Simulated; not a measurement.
Base system: Ge in the diamond structure (space group Fd-3m, No. 227).

Ge is taken in the cubic space group Fd-3m, origin choice 1 (No. 227), the diamond structure, Pearson symbol cF8. Lattice parameters: a = 5.622 Å, b = 5.622 Å, c = 5.622 Å, α = 90.00°, β = 90.00°, γ = 90.00°. Ge on 8b is surrounded by 4 Ge at 2.434 Å (tetrahedral). (Neighbours: up to the widest gap in distance over summed covalent radii, below 1.35, at either atom.)
(The calculation used a cell of 2 atoms; values per cell refer to that cell.)

All numbers come from LDA (plane waves to 420 eV, PAW, no spin-orbit coupling).

Base values:

```
Quantity              Result
-------------------  -------
Gap character         absent
Lattice parameter a  5.622 Å
```

It is then changed as follows: cell and atoms relaxed at a pressure of 15 GPa.

**Question.** What does the calculation give for the hole mass, gap character and lattice parameter a after the change?

**Answer.** The hole mass (degenerate bands, along [100]) amounts to 0.061, 0.19, 0.19 mₑ (at Γ); the gap character becomes indirect, Γ → Γ–X (80 % along) (base: absent); the lattice parameter a shrinks by 0.269 Å, from 5.622 Å to 5.353 Å.

Load acts through the strain it causes; cell and atoms are relaxed under it. Masses are band curvatures over ±0.01 Å⁻¹ around the edge. Whether these cells are dynamically stable was not tested. Measured, Ge leaves this structure (for the β-tin structure) near 10.6 GPa (room temperature; as listed in arXiv:1906.07825).

The program is a code for electronic structure.
